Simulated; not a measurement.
NaF (rock salt), cut as (100) film, 4 layers, bare; geometry relaxed with PBE. The relaxation kept the symmetry of its start, so a lower minimum of less symmetry isn't excluded. The in-plane lattice is held at the bulk value. The smallest surface cell admits no reconstruction. With PBE the gap on the k-mesh of the run is 5.62 eV. k-points: Γ-centred 8×8×1 mesh; occupations: Fermi-Dirac, 0.020 eV; spin polarisation not allowed. Spin-orbit coupling is left out.

What gap does HSE06 run with an electronic-structure code give on the same geometry and mesh?

7.48 eV, wider by 1.86 eV. The lowest empty level lies near the vacuum level and may be a loosely bound state.
